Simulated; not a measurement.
## A computed series for NaF: response to strain

Start from NaF in the rock salt structure (space group Fm-3m, No. 225; a = 4.701 Å).

Strains are applied to the cell and any free atomic positions relax.

All numbers come from plane-wave PAW DFT at the PBE level (unnamed code 420 eV), scalar-relativistic without spin-orbit coupling.

Notes on the quantities. energy relative to the base: free energy F.

```json
[
 {"case": "base", "energy relative to the base": "0 meV/atom", "band gap": "6.09 eV", "pressure": "0.00 GPa", "shortest interatomic distance": "2.351 Å"},
 {"case": "isotropic strain −3.00 %", "energy relative to the base": "+16 meV/atom", "band gap": "6.58 eV", "pressure": "5.04 GPa", "shortest interatomic distance": "2.280 Å"},
 {"case": "isotropic strain −2.50 %", "energy relative to the base": "(withheld)", "band gap": "6.50 eV", "pressure": "4.04 GPa", "shortest interatomic distance": "2.292 Å"},
 {"case": "isotropic strain −2.00 %", "energy relative to the base": "+7.0 meV/atom", "band gap": "6.41 eV", "pressure": "3.12 GPa", "shortest interatomic distance": "2.304 Å"},
 {"case": "isotropic strain −1.50 %", "energy relative to the base": "+3.9 meV/atom", "band gap": "6.33 eV", "pressure": "2.25 GPa", "shortest interatomic distance": "2.315 Å"},
 {"case": "isotropic strain +1.00 %", "energy relative to the base": "(withheld)", "band gap": "5.94 eV", "pressure": "-1.25 GPa", "shortest interatomic distance": "2.374 Å"},
 {"case": "isotropic strain +1.50 %", "energy relative to the base": "+3.5 meV/atom", "band gap": "5.86 eV", "pressure": "-1.81 GPa", "shortest interatomic distance": "2.386 Å"},
 {"case": "isotropic strain +2.00 %", "energy relative to the base": "+6.1 meV/atom", "band gap": "5.79 eV", "pressure": "-2.33 GPa", "shortest interatomic distance": "2.398 Å"},
 {"case": "isotropic strain +2.50 %", "energy relative to the base": "+9.3 meV/atom", "band gap": "(withheld)", "pressure": "-2.81 GPa", "shortest interatomic distance": "2.409 Å"},
 {"case": "isotropic strain +3.00 %", "energy relative to the base": "+13 meV/atom", "band gap": "5.65 eV", "pressure": "-3.25 GPa", "shortest interatomic distance": "2.421 Å"}
]
```

### Question
Some entries are withheld; estimate them.

### Answer

- isotropic strain −2.50 %, energy relative to the base: +11 meV/atom
- isotropic strain +1.00 %, energy relative to the base: +1.6 meV/atom
- isotropic strain +2.50 %, band gap: 5.72 eV

Gaps are read on the SCF mesh and a high-symmetry path. No phonon test of stability was made.
